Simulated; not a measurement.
Surface energy of the (110) surface of fcc Ir in its 1x1 cell (the real clean face reconstructs), outermost plane spacing 1.37 Å in the ideal cut, worked from total energies, which count from the potentials' own zero.

Method: RPBE, at the PBE geometry (plane waves to 420 eV, PAW).

Set-up: 8 atoms, 9.6 Å thick at the start (thin: gaps and levels are the slab's own); mesh 14x10x1; 0.1 eV smearing; dipole correction on; single point; on the structure that PBE left under its start's symmetry; no spin, no spin-orbit, no U.

```csv
quantity,value
"slab, Ir8",-95586.5464 eV
"bulk cell, Ir, on the slab's in-plane mesh",-11948.7491 eV
area of one face,10.596 Å²
```

What surface energy follows, as the mean over the slab's two faces?

the slab holds N = 8 bulk cells, so E(slab) − N·E(bulk) = 3.446 eV. Divided by 2A = 21.19 Å² this is 162.6 meV/Å², and with 1 eV/Å² = 16.02 J/m², γ = 2.61 J/m².
